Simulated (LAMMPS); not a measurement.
Melts of Au (fcc) cooled to 300 K at several rates.

Model: classical MD, pair style eam, the elements' _u3.eam files (universal-3 set of Foiles, Baskes and Daw), run in LAMMPS.

| cooling rate (K/s) | energy above the crystal | state | density | coordination number | rough cost |
|---|---|---|---|---|---|
| 3e+12 | 0.040 eV/atom | crystallised | 18.9 g/cm³ (one sample) | 12.4 (counted to 3.58 Å) | 24 core-minutes |
| 1e+13 | 0.064 eV/atom | glass | 18.8 g/cm³ (one sample) | 12.9 (counted to 3.74 Å) | 8 core-minutes |
| 1e+14 | 0.066 eV/atom | glass | 18.7 g/cm³ (one sample) | 12.9 (counted to 3.74 Å) | 2.8 core-minutes |

Costs are rough and include melting and analysis.

Caution (row 3e+12): the cell keeps the atom count and shape of the starting crystal, which eases freezing.
